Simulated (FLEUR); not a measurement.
# Input and output of a self-consistent single point for Pb (Im-3m, 1 atom in the cell) (FLEUR)

Method of the run: FLEUR with PBEsol, all-electron FLAPW (FLEUR), scalar-relativistic valence.

Input as run:

Input of the input generator:

```
Pb
&input film=f /
-1.9796600000 1.9796600000 1.9796600000
1.9796600000 -1.9796600000 1.9796600000
1.9796600000 1.9796600000 -1.9796600000
1.8897261246
1.0 1.0 1.0

1
82 0.0000000000 0.0000000000 0.0000000000

&comp jspins=1 /
&exco xctyp='PBEs' /
&kpt div1=15 div2=15 div3=15 /
&end /
```

```xml
<?xml version="1.0" encoding="UTF-8" standalone="no"?>
<fleurInput fleurInputVersion="0.39">
   <comment>
      Pb                                                                                                  
   </comment>
   <calculationSetup>
      <cutoffs Kmax="4.5" Gmax="22.5" GmaxXC="22.5" numbands="0"/>
      <scfLoop itmax="60" minDistance="0.00001" maxIterBroyd="15" imix="Anderson" alpha="0.05" precondParam="0.0" spinf="2.0"/>
      <coreElectrons ctail="T" frcor="F" kcrel="0" coretail_lmax="0"/>
      <xcFunctional name="PBEs" relativisticCorrections="F"/>
      <magnetism jspins="1"/>
      <soc l_soc="F" theta="0.0" phi="0.0" spav="F"/>
      <expertModes spex="0" secvar="F"/>
      <geometryOptimization l_f="T" forcealpha="1.0" forcemix="BFGS" epsdisp="0.00001" epsforce="0.00001"/>
      <ldaU l_linMix="F" mixParam="0.05" spinf="1.0"/>
   </calculationSetup>
   <cell>
      <bzIntegration valenceElectrons="20.0" mode="hist" fermiSmearingEnergy="0.00367493">
         <kPointListSelection listName="default-1"/>
         <!-- k-points included here -->
         <xi:include xmlns:xi="http://www.w3.org/2001/XInclude" href="kpts.xml"> </xi:include>
      </bzIntegration>
      <!-- symmetry operations included here -->
      <xi:include xmlns:xi="http://www.w3.org/2001/XInclude" href="sym.xml"> </xi:include>
      <bulkLattice scale="1.0">
         <bravaisMatrix>
            <row-1>   -3.7410152198256359     3.7410152198256359     3.7410152198256359</row-1>
            <row-2>    3.7410152198256359    -3.7410152198256359     3.7410152198256359</row-2>
            <row-3>    3.7410152198256359     3.7410152198256359    -3.7410152198256359</row-3>
         </bravaisMatrix>
      </bulkLattice>
   </cell>
   <atomSpecies>
      <species name="Lead (Pb)" element="Pb" atomicNumber="82">
         <mtSphere radius="2.66" gridPoints="879" logIncrement="0.015"/>
         <atomicCutoffs lmax="10" lnonsphr="8"/>
         <electronConfig flipSpins="F">
            <coreConfig>(1s1/2) (2s1/2) (2p1/2) (2p3/2) (3s1/2) (3p1/2) (3p3/2) (4s1/2) (3d3/2) (3d5/2) (4p1/2) (4p3/2) (4d3/2) (4d5/2) (4f5/2) (4f7/2) (5s1/2)</coreConfig>
            <valenceConfig>(5p1/2) (5p3/2) (6s1/2) (5d3/2) (5d5/2) (6p1/2) (6p3/2)</valenceConfig>
            <stateOccupation state="(6p1/2)" spinUp="0.3333333333333" spinDown="0.3333333333333"/>
            <stateOccupation state="(6p3/2)" spinUp="0.6666666666667" spinDown="0.6666666666667"/>
         </electronConfig>
         <energyParameters s="6" p="6" d="5" f="5"/>
         <lo type="SCLO" l="1" n="5" eDeriv="0"/>
         <lo type="SCLO" l="1" n="5" eDeriv="1"/>
         <lo type="SCLO" l="0" n="6" eDeriv="2"/>
         <lo type="SCLO" l="2" n="5" eDeriv="2"/>
         <lo type="SCLO" l="3" n="5" eDeriv="2"/>
      </species>
   </atomSpecies>
   <atomGroups>
      <atomGroup species="Lead (Pb)">
         <relPos label="                   1">.0000000000 .0000000000 .0000000000</relPos>
         <force calculate="T" relaxXYZ="TTT"/>
      </atomGroup>
   </atomGroups>
   <output dos="F" band="F" slice="F">
      <checks vchk="F" cdinf="F"/>
      <bandDOS minEnergy="-.5*Htr" maxEnergy="0.5*Htr" sigma="0.015" storeEVData="T"/>
      <vacuumDOS vacdos="F" integ="F" star="F" nstars="0" locx1="0.0" locy1="0.0" locx2="0.0" locy2="0.0" nstm="0" tworkf="0.0"/>
      <unfoldingBand unfoldBand="F" supercellX="1" supercellY="1" supercellZ="1"/>
      <plotting iplot="0" polar="F">
         <plot TwoD="T" vec1="  1.0  0.0  0.0" vec2="  0.0  1.0  0.0" vec3="  0.0  0.0  1.0" zero="  0.0  0.0  0.0" file="plot"/>
      </plotting>
      <chargeDensitySlicing numkpt="0" minEigenval="0.0" maxEigenval="0.0" nnne="0" pallst="F"/>
      <specialOutput eonly="F"/>
      <magneticCircularDichroism mcd="F" energyLo="-10.0" energyUp="0.0"/>
   </output>
  <!-- We include the file relax.xml here to enable relaxations (see documentation) -->
  <xi:include xmlns:xi="http://www.w3.org/2001/XInclude" href="relax.xml"> <xi:fallback/> </xi:include>
</fleurInput>
```

Log, with long lists cut:

```
      Welcome to FLEUR        (www.flapw.de)
      MaX-Release 8.1          (www.max-centre.eu)

 ========== k-point set info ==========
 Selected k-point list: default-1
 k-point list type: mesh
 15 x 15 x 15
 Number of k points: 120

 ------------Calculation Setup---------------------------
           1           2           3           4           5           6           8          10          12          15          20          24          30          40          60         120
 Number of basis functions:          369
 Iteration:     1   Distance:      10.90475611 me/bohr^3
 Iteration:     2   Distance:      10.25855223 me/bohr^3
 Iteration:     3   Distance:       3.28694196 me/bohr^3
 Iteration:     4   Distance:       0.24375392 me/bohr^3
 Iteration:     5   Distance:       0.24425306 me/bohr^3
 Iteration:     6   Distance:       0.04909981 me/bohr^3
 Iteration:     7   Distance:       0.00286490 me/bohr^3
 Iteration:     8   Distance:       0.00205215 me/bohr^3
 Iteration:     9   Distance:       0.00018850 me/bohr^3
 Iteration:    10   Distance:       0.00009352 me/bohr^3
 Iteration:    11   Distance:       0.00001835 me/bohr^3
 Iteration:    12   Distance:       0.00000269 me/bohr^3

 Run finished successfully
 Stop message:
   Structural relaxation: Done

[file out, last iteration]
             iter=     13
          p o t e n t i a l   g e n e r a t o r
[...]
          integral of pseudo charge density inside the slab=        0.000000   0.000000
     coulomb potential in the interstitial region:
          density-coulomb potential integrals
          total density-coulomb potenti   -36786.6965782335
          density-effective potential integrals for spin  1
          total density-effective poten   -3.7293423839E+04
          charge density-energy density integrals
          total charge density-energy d   -3.8463923775E+02
 Updated energy parameters for spin:           1
  Atom    1 6s branch from -4.83 to  0.61 htr. ; e_l = -0.0242
  Atom    1 6p branch from -2.69 to  1.44 htr. ; e_l =  0.2563
  Atom    1 5d branch from-14.28 to -0.26 htr. ; e_l = -0.2863
  Atom    1 5f branch from -4.43 to  1.90 htr. ; e_l =  0.5948
  Atom    1 5p branch from-23.20 to -2.69 htr. ; e_l(l -2.7555
  Atom    1 5p branch from-23.20 to -2.69 htr. ; e_l(l -2.7555
  Atom    1 6s branch from -4.83 to  0.61 htr. ; e_l(l -0.0242
  Atom    1 5d branch from-14.28 to -0.26 htr. ; e_l(l -0.3179
  Atom    1 5f branch from -4.43 to  1.90 htr. ; e_l(l  0.5948
[...]
 fermi energy and band-weighting factors:
at  -0.40000   0.46667   0.46667   k-weight:    0.002370
   16 eigenvalues :
   -2.690267   -2.690267   -2.690259   -0.328072   -0.328072   -0.315777   -0.314679   -0.314679
    0.095414    0.277521    0.277521    0.309470    0.483315    0.483315    0.883795    0.945994
   [... 2 blocks of this kind left out ...]

[...]
FERMIE:
          first approx. to ef    (T=0)  :   0.297662 htr   (energy of the highest occ. eigenvalue)
          number of occ. states  (T=0)  :       1198
          first approx. to seigv (T=0)  : -18.906154 htr
          sum of weights of occ. states :  10.005630
          sum of semicore charge        :   0.000000 e
FERHIS:  Fermi-Energy by histogram:
          bandgap                     :   0.000787 htr
          charge neutrality (T=0)     :   0.011259    (zero if the highest occ. eigenvalue is "entirely" occupied)
     EF_NEWTON:  Adjust Fermi-Energy by Newton-Method.
               Number of iterations needed  :   4
               The error in the weight is   : -0.83267E-16
               The error in ef is           :  0.96816E-17 htr
     -->  new fermi energy            :   0.298388 htr
          valence charge              :  20.000000 e
          actual charge blw ef-8kt    :  19.562074 e
          actual charge blw ef+8kt    :  20.000000 e
          number of occ. states       :      1228
          sum of the valence weights  :   10.000000
          entropy         :   0.204639 *kb htr/K =   0.00000 htr/K
          sum of val. single particle energies:       -18.9091691269 htr
 Direct bandgap for spin            1 :    1.0583965112550886E-002  Htr
 at k-point            4  with k-vector  -0.40000000000000002       0.40000000000000002       0.46666666666666667
          valence density: spin= 1
[...]
     l-like charge
     atom     s        p        d        f        total
 -->  1    1.41226  6.76254  9.82182  0.00804   18.00559
          total charge for spin  1=   20.000000
          interst. charge =       1.994415
          mt charge=             18.005585
          total charge  =   20.000000
          z= 82.     r(1)=  0.507251E-05     dx= 0.015000     m.t.index= 879
               n    l     j    energy       weight
               1.   0.   0.5-3231.7604      2.0000
               2.   0.   0.5 -577.1852      2.0000
               2.   1.   0.5 -554.2478      2.0000
   [... 14 lines left out ...]
          atom type    1  (spin 1)
          kinetic energy=  0.240988141238E+05     sum of the eigenvalues= -0.129172781412E+05
          0.00004558  electrons lost from core.
          total charge for spin  1=   82.000000
          interst. charge =       1.994461
          mt charge=             80.005539
          total charge  =   82.000000
          zc=    82.000000     qfix=    1.000000
     t o t a l  e n e r g y
          sum of eigenvalues =            -12936.1873103676
          density-coulomb potential int   -36786.6965782335
          density-effective potential i   -37293.4238393077
          charge density-ex.-corr.energ     -384.6392377464
          el.-nucl. inter. diff. m.t.      26460.5127909397
          Madelung term for atom type:       -41.4029134306
 ---->    total energy=                   -20922.6667022933 htr
 ---->    (input%tkb*entropy) TS=              0.0007520331 htr
 ---->    free energy=                    -20922.6674543264 htr
      extrapolation for T->0
 ---->    total electron energy=          -20922.6670783098 htr
 ***** TOTAL FORCES ON ATOMS *****
 TOTAL FORCE FOR ATOM TYPE=  1  X=  0.000   Y=  0.000   Z=  0.000
                       FX_TOT= 0.000000 FY_TOT= 0.000000 FZ_TOT= 0.000000
 Structural relaxation: Done
```

The run converged in 12 iterations. FLEUR gives forces in its relaxation mode, with a further iteration, so its stop message speaks of a relaxation.

The starting cell comes from a database of computed structures (which also holds hypothetical and non-ambient phases and stackings), without a prior relaxation at this level. Spin-orbit coupling is off. Values depend on the basis (sphere radii, cutoffs, local orbitals), which need not be converged. The log's line on a gap gives a spacing of levels on this mesh, which the program prints for metals too.

Cost on one core of a shared machine: roughly 40 s.
